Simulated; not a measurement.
**SnO: response to strain**

The reference is SnO in the litharge type structure (space group P4/nmm, No. 129; a = 3.837 Å, c = 4.759 Å; layered, stacked along the Cartesian z axis). Axes: x, y, z lie along a, b, c of the conventional cell.

Strains are applied to the cell and any free atomic positions relax; under biaxial strain the out-of-plane vector relaxes too.

The values are results of PBE-D3(BJ) (plane waves to 420 eV, PAW, no spin-orbit coupling), not measurements.

Notes on the quantities. pressure: mean of the normal stresses, compression positive.

```json
[
 {"change": "base", "pressure": "0.0 GPa", "space group": "P4/nmm (No. 129)", "shortest interatomic distance": "4.235 bohr"},
 {"change": "biaxial strain −1.94 %, plane normal [001], relaxed out of plane", "pressure": "2.3 GPa", "space group": "P4/nmm (No. 129)", "shortest interatomic distance": "4.201 bohr"},
 {"change": "biaxial strain −0.59 %, plane normal [001], relaxed out of plane", "pressure": "0.7 GPa", "space group": "P4/nmm (No. 129)", "shortest interatomic distance": "4.225 bohr"},
 {"change": "biaxial strain +1.35 %, plane normal [001], relaxed out of plane", "pressure": "-1.4 GPa", "space group": "P4/nmm (No. 129)", "shortest interatomic distance": "4.260 bohr"},
 {"change": "biaxial strain +1.64 %, plane normal [001], relaxed out of plane", "pressure": "-1.7 GPa", "space group": "P4/nmm (No. 129)", "shortest interatomic distance": "4.265 bohr"},
 {"change": "isotropic strain −4.55 %", "pressure": "9.0 GPa", "space group": "P4/nmm (No. 129)", "shortest interatomic distance": "4.138 bohr"},
 {"change": "isotropic strain −3.61 %", "pressure": "6.5 GPa", "space group": "P4/nmm (No. 129)", "shortest interatomic distance": "4.159 bohr"},
 {"change": "isotropic strain +1.18 %", "pressure": "-1.6 GPa", "space group": "P4/nmm (No. 129)", "shortest interatomic distance": "4.261 bohr"},
 {"change": "uniaxial strain ε_yy = −0.77 %", "pressure": "0.5 GPa", "space group": "Pmmn (No. 59)", "shortest interatomic distance": "4.223 bohr"},
 {"change": "uniaxial strain ε_zz = +4.02 %", "pressure": "?", "space group": "P4/nmm (No. 129)", "shortest interatomic distance": "?"}
]
```

Problem. Fill in the withheld entries from the trend.

Solution. 
- uniaxial strain ε_zz = +4.02 %, pressure: -0.7 GPa
- uniaxial strain ε_zz = +4.02 %, shortest interatomic distance: 4.243 bohr

Whether these cells are dynamically stable was not tested. The final runs are not spin-polarised.

The program is a code for electronic structure.
